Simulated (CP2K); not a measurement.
**Input and output of a self-consistent single point for MgCd3 (P-6m2, 4 atoms in the cell) (CP2K)**

Computed with CP2K with PBEsol, GPW, DZVP-MOLOPT-SR-GTH basis, GTH-PBE potentials (GTH_POTENTIALS).

Input:

```
&GLOBAL
  PROJECT calc
  RUN_TYPE ENERGY_FORCE
  PRINT_LEVEL MEDIUM
&END GLOBAL
&FORCE_EVAL
  METHOD Quickstep
  STRESS_TENSOR ANALYTICAL
  &DFT
    BASIS_SET_FILE_NAME BASIS_MOLOPT
    POTENTIAL_FILE_NAME GTH_POTENTIALS
    &QS
      METHOD GPW
      EPS_DEFAULT 1E-11
    &END QS
    &MGRID
      CUTOFF 1000
      REL_CUTOFF 50
      NGRIDS 5
    &END MGRID
    &SCF
      SCF_GUESS ATOMIC
      EPS_SCF 1E-6
      MAX_SCF 100
      ADDED_MOS 8
      &DIAGONALIZATION
        ALGORITHM STANDARD
      &END DIAGONALIZATION
      &MIXING
        METHOD BROYDEN_MIXING
        ALPHA 0.2
        NBUFFER 10
        BETA 1
      &END MIXING
      &SMEAR ON
        METHOD GAUSSIAN
        SIGMA [eV] 0.05
      &END SMEAR
    &END SCF
    &KPOINTS
      SCHEME MACDONALD 10 10 3 0.05 0.05 0
    &END KPOINTS
    &XC
      &XC_FUNCTIONAL
        &PBE
          PARAMETRIZATION PBESOL
        &END PBE
      &END XC_FUNCTIONAL
    &END XC
    &PRINT
      &MO
        EIGENVALUES T
        OCCUPATION_NUMBERS T
        NDIGITS 8
        FILENAME mo
        &EACH
          QS_SCF 0
        &END EACH
        ADD_LAST NUMERIC
      &END MO
      &MULLIKEN ON
      &END MULLIKEN
    &END PRINT
  &END DFT
  &SUBSYS
    &CELL
      A 3.13458000 0.00000000 0.00000000
      B -1.56729000 2.71462600 0.00000000
      C 0.00000000 0.00000000 10.03841000
      PERIODIC XYZ
    &END CELL
    &COORD
      Mg       0.00000000     0.00000000     5.01920500
      Cd       0.00000000     0.00000000     0.00000000
      Cd       1.56729157     0.90487443     7.50662261
      Cd       1.56729157     0.90487443     2.53178739
    &END COORD
    &KIND Mg
      BASIS_SET DZVP-MOLOPT-SR-GTH
      POTENTIAL GTH-PBE-q10
    &END KIND
    &KIND Cd
      BASIS_SET DZVP-MOLOPT-SR-GTH
      POTENTIAL GTH-PBE-q12
    &END KIND
  &END SUBSYS
  &PRINT
    &FORCES ON
    &END FORCES
    &STRESS_TENSOR ON
    &END STRESS_TENSOR
  &END PRINT
&END FORCE_EVAL
```

Output, abridged:

```
 GLOBAL| Method name                                                        CP2K
 GLOBAL| Project name                                                       calc
 GLOBAL| Run type                                                   ENERGY_FORCE

 CELL| Volume [angstrom^3]:                                            85.418963
 CELL| Vector a [angstrom]:       3.135     0.000     0.000   |a| =     3.134580
 CELL| Vector b [angstrom]:      -1.567     2.715     0.000   |b| =     3.134580
 CELL| Vector c [angstrom]:       0.000     0.000    10.038   |c| =    10.038410
 CELL| Angle (b,c), alpha [degree]:                                    90.000000
 CELL| Angle (a,c), beta  [degree]:                                    90.000000
 CELL| Angle (a,b), gamma [degree]:                                   119.999999
 CELL| Numerically orthorhombic:                                              NO
 CELL| Periodicity                                                           XYZ

 DFT| Spin restricted Kohn-Sham (RKS) calculation                            RKS
 DFT| Multiplicity                                                             1
 DFT| Number of spin states                                                    1
 DFT| Charge                                                                   0
 DFT| XC density smoothing                                                  NONE
 DFT| XC derivatives                                                          PW

 QS| Method:                                                                 GPW
 QS| Density plane wave grid type                        NON-SPHERICAL FULLSPACE
 QS| Number of grid levels:                                                    5
 QS| Density cutoff [a.u.]:                                                500.0
 QS| Multi grid cutoff [a.u.]: 1) grid level                               500.0
   [... lines left out ...]
 BRILLOUIN| Wavefunction type                                            COMPLEX
 BRILLOUIN| List of Kpoints [2 Pi/Bohr]                                      152
 BRILLOUIN| Number           Weight            X              Y              Z
 BRILLOUIN|     1           0.00667       -0.40000       -0.40000       -0.33333
 BRILLOUIN|     2           0.00667       -0.40000       -0.40000        0.00000
 BRILLOUIN|     3           0.00667       -0.40000       -0.40000        0.33333
   [... 149 lines left out ...]
 *******************************************************************************

 Extrapolation method: initial_guess

 Re-scaling the density matrix to get the right number of electrons
                  # Electrons              Trace(P)               Scaling factor
                           46                46.000                        1.000

 Number of electrons:                                                         46
 Number of occupied orbitals:                                                 23
 Number of molecular orbitals:                                                31

 Number of orbital functions:                                                 84
 Number of independent orbital functions:                                     84
 SCF WAVEFUNCTION OPTIMIZATION

  Step     Update method      Time    Convergence         Total energy    Change
     1 NoMix/Diag. 0.20E+00      -     0.84029994      -201.5281150019 -2.02E+02
     2 Broy./Diag. 0.20E+00      -     0.03702556      -202.7260674786 -1.20E+00
     3 Broy./Diag. 0.20E+00      -     0.10043689      -201.7954932533  9.31E-01
     4 Broy./Diag. 0.20E+00      -     0.01319920      -201.0980518148  6.97E-01
     5 Broy./Diag. 0.20E+00      -     0.01125109      -201.1004133872 -2.36E-03
     6 Broy./Diag. 0.20E+00      -     0.00114308      -201.1007242956 -3.11E-04
     7 Broy./Diag. 0.20E+00      -     0.00301939      -201.1038255522 -3.10E-03
   [... 2 lines left out ...]
    10 Broy./Diag. 0.20E+00      -     0.00002661      -201.0991503108  1.39E-04
    11 Broy./Diag. 0.20E+00      -     0.00004899      -201.0993358492 -1.86E-04
    12 Broy./Diag. 0.20E+00      -     0.00000718      -201.0993861946 -5.03E-05
    13 Broy./Diag. 0.20E+00      -     0.00001417      -201.0993797764  6.42E-06
    14 Broy./Diag. 0.20E+00      -     0.00000020      -201.0993822067 -2.43E-06
  *** SCF run converged in    14 steps ***

  Electronic density on regular grids:        -45.9999999850        0.0000000150
  Core density on regular grids:               45.9999999995       -0.0000000005
  Total charge density on r-space grids:        0.0000000145
  Total charge density g-space grids:           0.0000000145

  Overlap energy of the core charge distribution:               0.00000000001163
  Self energy of the core charge distribution:               -367.91934165572070
  Core Hamiltonian energy:                                    114.93837699155387
  Hartree energy:                                              79.93996819740468
  Exchange-correlation energy:                                -28.05836779784181
  Smearing free energy correction:                             -0.00001794207840
  Fermi energy:                                                 0.26484058370001

  Total energy:                                              -201.09938220665487
  Total energy (extrapolated to sigma->0):                   -201.09937323561567

                     Mulliken Population Analysis

 #  Atom  Element  Kind  Atomic population                           Net charge
       1     Mg       1          9.775679                              0.224321
       2     Cd       2         11.999505                              0.000495
       3     Cd       2         12.112405                             -0.112405
       4     Cd       2         12.112411                             -0.112411
 # Total charge                             46.000000                 -0.000000

 ENERGY| Total FORCE_EVAL ( QS ) energy [hartree]           -201.099384809493984

 FORCES| Atomic forces [hartree/bohr]
 FORCES|   Atom     x               y               z               |f|
 FORCES|      1 -1.35757083E-05  8.05453093E-06  2.82210069E-08   1.57853135E-05
 FORCES|      2  1.56903706E-08 -2.11672533E-08 -9.79542684E-11   2.63486230E-08
 FORCES|      3 -1.12281539E-06  6.49384708E-07 -2.11647714E-04   2.11651689E-04
 FORCES|      4 -1.12281532E-06  6.77395203E-07  2.11619820E-04   2.11623883E-04
 FORCES| Sum    -1.58056487E-05  9.36014359E-06  2.29036626E-10
 FORCES| Total atomic force                                       1.83692901E-05

 STRESS| Analytical stress tensor [bar]
 STRESS|                        x                   y                   z
 STRESS|      x        1.09532814054E+03  -2.07794453624E+02  -1.60289289870E-05
 STRESS|      y       -2.07794453624E+02   8.55341621497E+02  -1.85998470985E-03
 STRESS|      z       -1.60289289870E-05  -1.85998470985E-03   1.32828300193E+04
 STRESS| 1/3 Trace                                             5.07783326046E+03
```

The run converged in 14 iterations.

The starting cell comes from a database of computed structures (which also holds hypothetical and non-ambient phases and stackings), without a prior relaxation at this level. Values carry the incompleteness of an atom-centred basis. The potentials were made for another functional than the one used.

Cost on one core of a shared machine: roughly 60 s.
